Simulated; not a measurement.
Defect calculation: Te interstitial in zinc-blende CdTe

These are PBE, PAW (plane waves to 420 eV) values and carry that method's errors. Cell: 64 sites, 2×2×2 repeats of a cell of 8 atoms; final energies on a 2×2×2 shifted mesh. Site at the start: void with 4Cd nearest. Charged cells carry a point-charge image correction with potential alignment at far atoms. Dielectric constants: PBE linear response of the host. Host gap at this level: 0.58 eV. Finite-size and sampling errors can reach tenths of an eV here. PBE underestimates the host's gap, which shifts levels and can delocalise carriers. Spin–orbit coupling is left out, which matters for these heavy elements. Each state is the lowest found from its start.

Formation energies E_f are given with the Fermi level at the valence-band maximum. Chemical conditions: Cd-rich (Δμ(Te) = -0.93 eV; only phases computed here count, gases as isolated molecules at 0 K); Te-rich (Δμ(Te) = 0.00 eV; only phases computed here count, gases as isolated molecules at 0 K). Reference phases: Te: trigonal Te.

In at least one state atoms left their starting sites on relaxation (a large move, or an atom on the emptied site), so the name describes the start.

The name describes the start; the neighbours show where the atoms ended.

Charges with a result: 0, −1, −2. Others weren't obtained, and one of them could lie lower, also by skipping a charge.

```tsv
charge	moment (μB)	largest move off a lattice site (Å)	neighbours of the last Te atom of the defect at the end (Å)	image correction with alignment (eV)	E_f, Cd-rich (eV)	E_f, Te-rich (eV)	above the lowest spin state (eV)
0	not spin-polarised	1.47	Te 2.78, Cd 2.79, Cd 2.89	0.00	2.60	1.68	0.00
−1†	1.0	0.34	Cd 2.88, Cd 2.88, Cd 2.88, Cd 2.88, Te 3.41, Te 3.41	-0.05	–	–	0.00
−2†	0.0	0.32	Cd 2.81, Cd 2.81, Cd 2.81, Cd 2.81	0.13	–	–	0.00
−2†	not spin-polarised	0.32	Cd 2.81, Cd 2.81, Cd 2.81, Cd 2.81	0.13	–	–	0.00
```

† Not settled in this cell, so no level is given: charge −1: a level filled in part, level within 0.1 eV of a band edge or past it; charge −2: a level filled in part, level within 0.1 eV of a band edge or past it.

Starting moments that weren't kept: charge −2 began with 2 μB and ended with 0.0.

No usable result was obtained for charge +1.

Flagged in the runs: a doubtful potential alignment, a strain field that reaches the edge of the cell.
